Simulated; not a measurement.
For brucite Mg(OH)₂ (model structure), LDA (plane waves, PAW) gives:

- lattice constant a = 3.099 Å
- c axis length = 4.442 Å

Task: What does r²SCAN+rVV10 (PAW) give for the same quantities?

Result: 
- lattice constant a: 3.134 Å (goes up by 1.1 %)
- lattice parameter c: 4.611 Å (increases by 3.8 %)

Changes are worked out from the printed values.

Unless a cell is named, each level is at its own relaxed cell (LDA 7.39, r²SCAN+rVV10 7.84 Å³/atom).

The program's density-functional and Hartree–Fock values are scalar-relativistic unless marked +SOC, with PAW data made under PBE.

A model structure was made by putting elements into a prototype or built by hand; it is no filed structure, need not be a known phase, and can be a saddle point held by its symmetry.

The program is an electronic-structure code.
